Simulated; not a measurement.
Computed paths: interstitial Na in monoclinic ZrO2 with all lengths changed by +1 %, charge state +1

System: interstitial Na in monoclinic ZrO2 with all lengths changed by +1 % (charge state +1). Calculation: PBE, PAW (plane waves to 420 eV).

Settings: 96 host sites, the strained lattice (strain from the relaxed PBE one, atoms relaxed), the Γ point alone, smearing 0.01 eV, spin-restricted, no image-charge correction. Energies are static. The charge state is imposed; whether it is stable for some Fermi level was not computed. Sites that were not tried may lie lower.

Barriers: single points on a 2×2×2 k-point mesh shifted by half a step at the bands' geometries.

```csv
Route,Start site over the lowest site run (eV),Hop (Å),Forward barrier (eV),Backward barrier (eV),Neighbours at the start,Neighbours at the saddle,Saddle order,"Forward, on the band's own sampling (eV)"
one Na atom jumps by itself,0.00,1.56,0.14,0.14,"O at 2.07, O at 2.09, O at 2.19, O at 2.29, O at 2.40, O at 2.63, O at 2.68; Zr at 2.53 Å","2 O at 2.10, 2 O at 2.12, 2 O at 2.69; 2 Zr at 2.59 Å","not checked, on a symmetry element",0.15
one Na atom jumps by itself,0.00,3.47,2.21,2.21,"O at 2.07, O at 2.09, O at 2.19, O at 2.29, O at 2.40, O at 2.63, O at 2.68; Zr at 2.53 Å","O at 1.97, O at 2.00, O at 2.10, O at 2.14; Zr at 2.43 Å",not checked,2.20
```

Paths come from climbing-image nudged elastic band runs. Of the routes that converged and passed our checks, the lowest saddle point lies 0.14 eV above the lowest of the sites run (one Na atom jumps by itself); other sites, such as split forms, and other routes may lie lower. This short hop only takes Na to and fro between two paired sites, so it isn't the barrier to long-range diffusion. That needs a further hop, and the only other one listed here costs 2.21 eV. A band can be held on a symmetry element, so unchecked saddle points there may be too high.
